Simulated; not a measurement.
Consider Ba in the bcc (W type) structure (space group Im-3m, No. 229; relaxed with 0.1 eV smearing).

```xyz
1
Lattice="-2.4409 2.4409 2.4409 2.4409 -2.4409 2.4409 2.4409 2.4409 -2.4409" Properties=species:S:1:pos:R:3 pbc="T T T"
Ba     0.0000     0.0000     0.0000
```

Cartesian axes are those of the cell as printed.

Calculations: PBEsol, spin-orbit coupling left out.

Strains are applied to the cell and any free atomic positions relax.

One change was made to it. Results:

| quantity | base | after |
|---|---|---|
| energy relative to the base (free energy F) | 0 meV/atom | +0.3 meV/atom |
| shortest interatomic distance | 4.228 Å | 4.212 Å |

Name the change that was made.
(A) tensor shear ε_xy = +1.71 %
(B) tensor shear ε_xy = +0.57 %
(C) tensor shear ε_xy = +0.86 %
(D) tensor shear ε_xy = +1.14 %

B, tensor shear ε_xy = +0.57 %. For comparison, the shortest interatomic distance in the other runs: tensor shear ε_xy = +1.14 % gives 4.196 Å; tensor shear ε_xy = +0.86 % gives 4.204 Å; tensor shear ε_xy = +1.71 % gives 4.180 Å.

No phonon test of stability was made.
